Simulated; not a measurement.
## Relaxation of the atoms of a (001) slab of GaAgSe2 (cut from a parent of space group no. 122; 16 atoms in the cell) at several settings

```xyz
16
Lattice="5.8393 0.0000 0.0000 0.0000 5.8393 0.0000 0.0000 0.0000 23.7105" Properties=species:S:1:pos:R:3 pbc="T T T"
Ga     2.9196     0.0000     8.3872
Ga     2.9196     2.9196    16.7105
Ga     0.0000     2.9196    13.9361
Ga     0.0000     0.0000    11.1617
Ag     0.0000     0.0000    16.7105
Ag     0.0000     2.9196     8.3872
Ag     2.9196     2.9196    11.1617
Ag     2.9196     0.0000    13.9361
Se     1.4598     1.2751     9.7745
Se     4.1947     1.4598     7.0000
Se     4.3795     4.5642     9.7745
Se     1.6446     4.3795     7.0000
Se     4.3795     4.1947    15.3233
Se     1.2751     4.3795    12.5489
Se     1.4598     1.6446    15.3233
Se     4.5642     1.4598    12.5489
```

Base: the program with PBE, PAW files. Its settings: basis.ecutwfc = 420 eV; kpoints.mp_grid.grid = 3 3 1; hamiltonian.xc = pbe; hamiltonian.pseudopotentials = {kind: paw} (the program's default PAW files); scf.occupations.method = methfessel_paxton; scf.occupations.width = 0.2 eV.

Each line gives the change from the base single point and the result:

- relax: default → atoms: pressure averaged over the cell with its vacuum 0.19 GPa; largest force (vector length) 0.009 eV/Å; relaxation steps 10; free energy against the base single point -143.3 meV/atom.
- atoms moved at random; relax: default → atoms; relax.f_tol: default → 0.03 eV/Å: pressure averaged over the cell with its vacuum 0.08 GPa; largest force (vector length) 0.024 eV/Å; relaxation steps 22; free energy against the base single point -160.8 meV/atom.
- atoms moved at random; relax: default → atoms; relax.f_tol: default → 0.005 eV/Å: pressure averaged over the cell with its vacuum 0.09 GPa; largest force (vector length) 0.004 eV/Å; relaxation steps 26; free energy against the base single point -160.8 meV/atom.

The starting cell comes from a database of computed structures (which also holds hypothetical and non-ambient phases and stackings), without a prior relaxation at this level. The slab is cut from that crystal, and its faces are unrelaxed in the base run. Its lattice was rescaled in the plane by a random factor within 2.5 % of one. Spin polarisation is off, though cut faces can carry moments; the slab shows no gap in the base run, but one of about 1.1 eV on this mesh after each relaxation. The two faces of this cut differ, and no dipole correction was used. In the base run, forces exceed 1 eV/Å. The first relaxation kept the P2 symmetry of the cut; moving the atoms at random broke it, and those runs reached a lower minimum. For the gapless base run this mesh is coarse (it stands for a supercell whose shortest in-plane vector is 18 Å).

Keys are those of the program.
